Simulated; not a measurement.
## What isotropic strain +0.74 % does to GaS

Base system: GaS in the beta-GaS type structure (space group P6_3/mmc, No. 194; a = 3.591 Å, c = 15.449 Å; layered, stacked along the Cartesian z axis).

Now apply this change: an isotropic linear strain of +0.74 %, atoms relaxed at fixed cell.

Computed with PBE-D3(BJ) (PAW, no SOC). k-mesh 11×11×3 (Γ-centred); smearing 0.05 eV (Fermi–Dirac).

The volume per atom rises by 0.48 Å³ (21.56 Å³ → 22.04 Å³) and the space group stays P6_3/mmc (No. 194). The shortest interatomic distance goes up by 0.009 Å to 2.350 Å and the energy rises by 1.3 meV/atom. The pressure (mean of the normal stresses, compression positive) goes from zero to -0.84 GPa and the band gap falls by 0.02 eV to 1.54 eV. The gap character becomes direct at Γ (base: indirect, Γ → M) and the width of the top valence band falls by 0.03 eV to 1.97 eV. The electron mass comes out as 0.22 mₑ along c, 0.19 mₑ across (at Γ) and the valence-band top at Γ (three highest levels, from the VBM) changes from 0.00, -1.42, -1.42 eV to 0.00, -1.36, -1.46 eV. The valley order (the lowest conduction-band minima on the path, energy above the VBM, named in the base's zone) goes from M (1/2, 0, 0) 1.56 eV; Γ 1.65 eV; K (1/3, 1/3, 0) 1.75 eV to Γ 1.54 eV; M (1/2, 0, 0) 1.58 eV; K (1/3, 1/3, 0) 1.84 eV and the largest internal atomic displacement amounts to 0.025 Å.

Masses are band curvatures over ±0.01 Å⁻¹ around the edge. Stability against distortions was not tested.
